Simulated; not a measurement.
Worked example: self-consistent single point of Lu (P-3m1, 2 atoms in the cell) in the unnamed code.

Method of the run: PBE, harder PAW files (source: dft) (plane waves; the unnamed code).

The change in words: lattice scaled by 0.98; basis.ecutwfc: 30.9 Ry → 75 Ry; hamiltonian.pseudopotentials: {kind: paw} (the program's default PAW files) → {kind: paw, source: dft}. Reference geometry:
```
CELL_PARAMETERS angstrom
      1.74125    -3.01593     0.00000
      1.74125     3.01593     0.00000
      0.00000     0.00000     5.52225
ATOMIC_POSITIONS crystal
  Lu 0.33333 0.66667 0.25905
  Lu 0.66667 0.33333 0.75000
```

Reference input (self-consistent single point, DFT, PBE, plane waves, default PAW files): basis.ecutwfc = 30.9 Ry; kpoints.mp_grid.grid = 11 11 6; hamiltonian.xc = pbe; hamiltonian.pseudopotentials = {kind: paw} (the program's default PAW files); scf.occupations.method = gaussian; scf.occupations.width = 0.0073 Ry. This run's input differs from it in these lines:

Unnamed-code input:
```diff
@@ -3,5 +3,5 @@
   lattice:
-    - [1.741250, -3.015933, 0.000000]
-    - [1.741250, 3.015933, 0.000000]
-    - [0.000000, 0.000000, 5.522250]
+    - [1.706425, -2.955614, 0.000000]
+    - [1.706425, 2.955614, 0.000000]
+    - [0.000000, 0.000000, 5.411805]
   atoms:
@@ -10,3 +10,3 @@
 basis:
-  ecutwfc: 30.9 Ry
+  ecutwfc: 75.0 Ry
 kpoints:
@@ -15,3 +15,3 @@
   xc: pbe
-  pseudopotentials: { kind: paw }
+  pseudopotentials: { kind: paw, source: dft }
 scf:
```

The program printed (abridged):

```
SCF iter   1: F=—  HF=-29495.674760 eV  |F-HF|=—  |Δ(HF+E_count)|=         —  Δρ=2.93e-2  dr2=5.07e-1  ethr=3.10e-3  ⟨swp⟩=5.0  Hψ=10332  notcnv=0
all-band conjugate gradients solve this SCF's bands
preconditioner: auto → Kerker (q_TF=auto, 2.689 Å⁻¹)
SCF iter   2: F=—  HF=-29495.573034 eV  |F-HF|=—  |Δ(HF+E_count)|=   1.02e-1  Δρ=1.36e-2  dr2=1.10e-1  ethr=1.01e-3  ⟨swp⟩=3.1  Hψ=5354  notcnv=0  defer=36
   [... lines left out ...]
SCF iter   5: F=—  HF=-29495.525395 eV  |F-HF|=—  |Δ(HF+E_count)|=   4.88e-5  Δρ=4.55e-4  dr2=9.16e-5  ethr=2.42e-6  ⟨swp⟩=1.9  Hψ=3629  notcnv=0  defer=36
SCF iter   6: F=—  HF=-29495.525453 eV  |F-HF|=—  |Δ(HF+E_count)|=   5.82e-5  Δρ=7.89e-5  dr2=3.06e-6  ethr=1.83e-7  ⟨swp⟩=2.1  Hψ=4379  notcnv=0  defer=36
SCF iter   7: F=—  HF=-29495.525454 eV  |F-HF|=—  |Δ(HF+E_count)|=   7.97e-7  Δρ=2.36e-5  dr2=2.13e-7  ethr=6.12e-9  ⟨swp⟩=2.0  Hψ=4535  notcnv=0  defer=36
SCF iter   8: F=-29495.525454 eV  HF=-29495.525454 eV  |F-HF|=1.34e-9  |Δ(HF+E_count)|=   2.90e-8  Δρ=3.89e-6  dr2=7.41e-9  ethr=2.00e-10  ⟨swp⟩=9.6  Hψ=11827  notcnv=0
SCF 1 converged in 8 iterations: F = -29495.525454 eV  dr2 = 7.41e-9
Free energy (F): -29495.525454 eV
Internal energy: -29495.512793 eV  (E = F + TS)
E sigma→0 (E₀):  -29495.519124 eV
Entropy (-TS):   -0.012661 eV (-6.331 meV/atom)
Fermi energy:    14.779442 eV
--- Forces (eV/Å), atoms counted from 1 ---
  atom   1  Lu    -0.00000000     0.00000000    -0.25711228
  atom   2  Lu     0.00000000    -0.00000000     0.25711228
--- Stress (GPa, compression-positive) ---
        3.812808      -0.000000       0.000000
        0.000000       3.812808       0.000000
        0.000000      -0.000000       2.316683
  P = ⅓ Tr σ = 3.3141 GPa (33.141 kbar)
  The stress holds the Pulay correction. Without it, at fixed plane waves, as pw.x and ABINIT print it: P = 3.3104 GPa
```

The run converged in 8 iterations. Against the reference run the pressure goes from 0.14 to 3.31 GPa and the largest force goes from 0.220 to 0.257 eV/Å.

The starting cell has typed, rounded lattice constants, without a prior relaxation at this level. Its lattice was rescaled by up to half a per cent. One atom was moved a little off its site on purpose. For this run, on top of that: lattice scaled by 0.98. The unnamed code's pressure includes its estimate of the finite-basis (Pulay) stress.
